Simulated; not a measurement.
**C on the Si site + 1 H (silicon host)**

Calculation: PBE, PAW (plane waves to 420 eV). A 2×2×2 supercell of 64 sites was used; the energies come from a 2×2×2 shifted sampling of its zone. Sites at the start: the Si site; H antibonding at the neighbour. In the relaxed +1 state H has left that site and bridges two Si atoms (1.62 and 1.64 Å), with no bond to C. Charged cells carry a point-charge image correction with potential alignment at far atoms. Dielectric constants: PBE linear response of the host. Host gap at this level: 0.61 eV. These values are not converged in cell size to better than tenths of an eV. The semilocal functional narrows the gap, so deep levels can fall outside it. Spin–orbit coupling is left out. Each state is the lowest found from its start.

Formation energies E_f are given with the Fermi level at the valence-band maximum. Chemical conditions: impurity bounded by its compound with the host (Δμ(Si) = 0.00 eV, Δμ(C) = -0.41 eV, Δμ(H) = 0.00 eV, bounded by 6H silicon carbide; H taken from its element, since no compound that bounds it was computed at this level; only phases computed here count, gases as isolated molecules at 0 K). Reference phases: C: graphite, H: H2 molecule in a box, Si: silicon.

```csv
charge,moment (μB),point group,largest move off a lattice site (Å),image correction with alignment (eV),"E_f, impurity bounded by its compound with the host (eV)"
+1,not spin-polarised,Cs,0.46,0.02,2.84
0†,quenched,–,0.46,0.00,3.51
−1†,not spin-polarised,–,0.57,0.18,–
```

† Not settled in this cell, so no level is given: charge 0: a level filled in part, carriers not clearly localised, level within 0.1 eV of a band edge or past it; charge −1: level within 0.1 eV of a band edge or past it.

Point groups are those of the whole cell at tolerances of 0.03 and 0.1 Å ("near" where only the looser one holds); none is given for unsettled states.

Starting moments that weren't kept: charge 0 began with 1 μB and ended with 0.0.

Not the lowest form: the same atoms on another site or from another start ended lower, by 0.37 eV at charge +1; by 0.99 eV at charge 0; by 1.02 eV at charge −1. These differences are rough, since at each charge at least one of the two states compared isn't settled. The formation energies above are those of this configuration alone.

Flagged in the runs: a doubtful potential alignment.
